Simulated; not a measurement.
Abridged output:

```
Relaxation: its limit of steps is 50 (relax.max_steps)
Pseudopotential: Sn, paw, valence charge 14
Crystal: 2 atoms, lattice volume = 66.175 Å³
Basis set: ecut = 500 eV, 1707 PW (Γ), exchange–correlation on 144×192×144 points (64 copies of the dense FFT grid, shifted against one another)
Bands: 18, of which v1, the nominal top of the filled ones, is band 14 counted from 1 (13 counted from 0)
Symmetry: 8 space group operations
k-points: 280 of 1728
Functional: x = r2scan, c = r2scan; τ floored in thin density (d = 2e-4 eV/Å³)
SCF iter   1: F=—  HF=-12077.226049 eV  |F-HF|=—  |Δ(HF+E_count)|=         —  Δρ=2.31e-2  dr2=3.47e-1  dr2_τ=5.66e-3  ethr=1.23e-3  ⟨swp⟩=1.0  Hψ=35041  notcnv=0
SCF iter   2: F=—  HF=-12077.279424 eV  |F-HF|=—  |Δ(HF+E_count)|=   5.34e-2  Δρ=1.18e-2  dr2=7.59e-2  dr2_τ=8.95e-4  ethr=1.23e-3  ⟨swp⟩=2.0  Hψ=6153  notcnv=0
SCF 1 converged in 6 iterations: F = -12077.299396 eV  dr2 = 3.92e-8
relax step   1: F+E_penalty+E_count = -12077.29939553 eV  Δ(F+E_penalty+E_count) = +0.000e0 eV  max|allowed force component| = 7.121e-1 eV/Å  Δτ_max = 0.0000 Å  P = +3.761 GPa  Ω = 66.175 Å³  fix = [a, b, gamma]  reactions: a +7.615, b +4.458 GPa  (6 SCF iters, dr2 threshold 1.00e-7 eV, accepted)
[... steps on the carried basis left out ...]
relax step   5: F+E_penalty+E_count = -12077.33043636 eV  Δ(F+E_penalty+E_count) = -5.057e-7 eV  max|allowed force component| = 5.688e-5 eV/Å  Δτ_max = 0.0002 Å  P = +2.765 GPa  Ω = 66.923 Å³  energy of the carried Pulay correction = -2.105e-5 eV  fix = [a, b, gamma]  reactions: a +4.794, b +3.499 GPa  (5 SCF iters, dr2 threshold 3.09e-10 eV, accepted)
Crystal: 2 atoms, lattice volume = 66.923 Å³
SCF iter   1: F=—  HF=-12077.330448 eV  |F-HF|=—  |Δ(HF+E_count)|=         —  Δρ=4.22e-5  dr2=2.14e-8  dr2_τ=2.13e-9  ethr=2.09e-7  ⟨swp⟩=3.7  Hψ=43547  notcnv=0
SCF iter   2: F=—  HF=-12077.330455 eV  |F-HF|=—  |Δ(HF+E_count)|=   7.01e-6  Δρ=2.13e-5  dr2=5.54e-9  dr2_τ=6.09e-8  ethr=7.63e-11  ⟨swp⟩=3.1  Hψ=9564  notcnv=0
SCF 6 converged in 6 iterations: F = -12077.330456 eV  dr2 = 4.34e-13
SCF converged after 6 iterations
Free energy (F): -12077.330456 eV
Internal energy: -12077.329676 eV  (E = F + TS)
E sigma→0 (E₀):  -12077.330066 eV
Entropy (-TS):   -0.000780 eV (-0.390 meV/atom)
Fermi energy:    8.103536 eV
--- Forces (eV/Å), atoms counted from 1 ---
  atom   1  Sn     0.00000000     0.00005516    -0.00000000
  atom   2  Sn     0.00000000    -0.00005516     0.00000000
--- Stress (GPa, compression-positive) ---
        4.794618      -0.000000       0.000000
       -0.000000       3.498907      -0.000000
        0.000000      -0.000000       0.001013
  P = ⅓ Tr σ = 2.7648 GPa (27.648 kbar)
--- Relaxed structure (5 steps of the walk, 4 accepted, 1 SCFs on fresh bases) ---
  cell:  # Å, volume = 66.9228 Å³
    - [4.4399934194, 0.0, 0.0]
    - [0.0, 6.2790989105, -6.613448133496178e-11]
    - [2.2199967097, 3.1395494552752825, 2.4004593154941847]
  atoms:
    - { symbol: Sn, position: [3.8692250658319643e-19, 0.5074561679105152, -7.738450131663929e-19] }
    - { symbol: Sn, position: [0.5, 0.24254383208948477, 7.738450163975671e-19] }
```

Q: What was computed, and what are the main results?

A: Sn, 2 atoms in the cell, with Kohn–Sham DFT with the r2SCAN functional, run with PAW and 500 eV plane waves, no spin-orbit coupling, earlier PAW set. The last SCF converged to F = -12077.330456 eV, or -6038.6652 eV per atom, at a pressure of 2.76 GPa. The total energy compares only with runs of the same code, potentials and settings.

The cells carry an imposed strain or load. Whether these cells are dynamically stable was not tested. The cell was made from Sn in the diamond structure (space group Fd-3m, No. 227) by this change: biaxial strain −4.41 %, plane normal [110], relaxed out of plane.

Keys are those of the program.
